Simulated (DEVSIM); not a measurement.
System: GaP p-n junction from an implanted or diffused profile, at 300 K.

```
layer (left to right)  material  thickness (μm)  Nd (cm⁻³)  τn (s)  τp (s)
---------------------  --------  --------------  ---------  ------  ------
1                           GaP            63.0     8.4e14  5.6e-7  5.6e-7
```

Added acceptor profile: 2.6e16 cm⁻³ × exp(−(x − 0.03 μm)²/(2·(0.047 μm)²)). Left contact: ohmic. Right contact: ohmic. Voltage is applied to the left contact. Recombination: SRH at mid-gap, radiative, Auger. Mobility is constant in doping.

This is a model device: material constants are rounded textbook-type values typed into the input, and sizes, dopings and lifetimes were drawn at random. Values at 300 K; Nc and Nv go as T^1.5, mobilities as T to minus their exponent, the gap by Varshni's rule with the affinity fixed.

```
parameter             GaP
----------------  -------
gap (eV)             2.26
affinity (eV)         3.8
permittivity         11.1
Nc (cm⁻³)          1.8e19
Nv (cm⁻³)          1.9e19
μn (cm²/Vs)           250
μp (cm²/Vs)           150
T exponent of μn      1.6
T exponent of μp     1.98
B (cm³/s)           1e-13
Cn (cm⁶/s)          1e-30
Cp (cm⁶/s)          1e-30
Varshni α (eV/K)  0.00058
Varshni β (K)         372
```

DEVSIM, 1D drift-diffusion, Boltzmann statistics, complete ionisation; no tunnelling, impact ionisation, image-force lowering or self-heating.

The temperature was swept, all else fixed.

```json
[
 {"temperature (K)": "250", "dark forward voltage at 1 A/cm² (V)": "…", "potential step across the device at zero bias (V)": "1.929"},
 {"temperature (K)": "300", "dark forward voltage at 1 A/cm² (V)": "1.870", "potential step across the device at zero bias (V)": "1.825"},
 {"temperature (K)": "350", "dark forward voltage at 1 A/cm² (V)": "1.791", "potential step across the device at zero bias (V)": "1.718"},
 {"temperature (K)": "400", "dark forward voltage at 1 A/cm² (V)": "1.714", "potential step across the device at zero bias (V)": "1.608"},
 {"temperature (K)": "450", "dark forward voltage at 1 A/cm² (V)": "1.639", "potential step across the device at zero bias (V)": "1.496"},
 {"temperature (K)": "500", "dark forward voltage at 1 A/cm² (V)": "1.566", "potential step across the device at zero bias (V)": "1.381"}
]
```

Q: Some entries are withheld; supply them.

A: 
- 250, dark forward voltage at 1 A/cm² (V): 1.949
